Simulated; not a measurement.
## (AlP)1/(GaP)3 wurtzite (10-10) superlattice on AlP (AlP and GaP held in this type, which need not be the stable form)

A (10-10) superlattice of 1 layers of AlP and 3 of GaP (both in the wurtzite type), in-plane lattice that of AlP; the cell holds Al2P8Ga6 (AlP and GaP held in this type, which need not be the stable form).

Calculation: PBE (plane waves to 420 eV, PAW). No spin–orbit coupling; PBE gaps are too small against experiment. Its k-point mesh 6×4×2, Fermi–Dirac width 0.01 eV.

- period = 13.45 Å
- in-plane lattice vector = 3.888 Å
- PBE gap of the superlattice over the mesh and listed points off it = 1.41 eV

```
CELL_PARAMETERS angstrom
      3.88801     0.00000     0.00000
      0.00000     6.38198     0.00000
      0.00000     0.00000    13.44831
ATOMIC_POSITIONS crystal
  Al 0.00000 0.99995 0.00027
  P  0.00000 0.37418 0.00046
  Al 0.50000 0.49995 0.08325
  P  0.50000 0.87418 0.08306
  Ga 0.50000 0.00098 0.25026
  P  0.50000 0.37549 0.24999
  Ga 0.00000 0.50084 0.33359
  P  0.00000 0.87548 0.33353
  Ga 0.00000 0.00139 0.50013
  P  0.00000 0.37569 0.50024
  Ga 0.50000 0.50139 0.58339
  P  0.50000 0.87569 0.58327
  Ga 0.50000 0.00084 0.74993
  P  0.50000 0.37548 0.74998
  Ga 0.00000 0.50098 0.83325
  P  0.00000 0.87549 0.83352
```
